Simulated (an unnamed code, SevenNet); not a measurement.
For Si (P6₃/mmc, No. 194, 4 atoms in the cell; start mp-165; another form than the element's usual one), the machine-learned potential SevenNet-l3i5 (trained on PBE and PBE+U data) gives:

- equilibrium lattice constant a: 3.852 Å
- lattice parameter c: 6.357 Å

What does r²SCAN+rVV10 (PAW; the unnamed code) give for the same quantities?


- lattice constant a: 3.825 Å (shrinks by 0.7 %)
- lattice parameter c: 6.334 Å (shrinks by 0.4 %)

Changes are worked out from the printed values.

Unless a cell is named, each level is at its own relaxed cell (SevenNet-l3i5 20.43, r²SCAN+rVV10 20.07 Å³/atom).

Caveats: the relaxation could not lower the start's symmetry, so the cell can be a saddle point above a distorted one (SevenNet-l3i5). The unnamed code's density-functional and Hartree–Fock values are scalar-relativistic unless marked +SOC, with PAW data made under PBE.

A start named mp-… is a Materials Project structure, which need not be a measured phase.
